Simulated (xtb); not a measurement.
xtb 6.7.1, GFN2-xTB: Mg(SH)(hfac)(dme), 33 atoms. The geometry is a generated start, not checked to be a minimum at this level.

* **method**: GFN2-xTB
* **--acc**: 1 (default)
* **--etemp (K)**: 300 (default)
* **detailed input (--input)**: none: ANC optimiser, Lindh (1995) Hessian, microcycle=20, maxdispl=1.0, hlow=0.01 (default)
* **basis functions**: 108
* **valence electrons**: 122

The structure is relaxed from this start with --opt LEVEL for the levels crude, sloppy, loose, lax, normal, tight, vtight, extreme, once each. Up to the end of the extreme run atoms move by at most 2.0 Å along an axis.

Q: Choose the cheapest level whose final energy lies within 5 meV of that of extreme.

A: vtight: 181 cycles against 196, ending 0.014 meV above.

```json
[
 {"level": "crude", "cycles": "1", "energy above the extreme run (meV)": "180", "gradient norm (eV/Å)": "0.11"},
 {"level": "sloppy", "cycles": "1", "energy above the extreme run (meV)": "180", "gradient norm (eV/Å)": "0.11"},
 {"level": "loose", "cycles": "1", "energy above the extreme run (meV)": "180", "gradient norm (eV/Å)": "0.11"},
 {"level": "lax", "cycles": "1", "energy above the extreme run (meV)": "180", "gradient norm (eV/Å)": "0.11"},
 {"level": "normal", "cycles": "86", "energy above the extreme run (meV)": "20", "gradient norm (eV/Å)": "0.030"},
 {"level": "tight", "cycles": "108", "energy above the extreme run (meV)": "19", "gradient norm (eV/Å)": "0.026"},
 {"level": "vtight", "cycles": "181", "energy above the extreme run (meV)": "0.014", "gradient norm (eV/Å)": "0.0064"},
 {"level": "extreme", "cycles": "196", "energy above the extreme run (meV)": "—", "gradient norm (eV/Å)": "0.00097"}
]
```
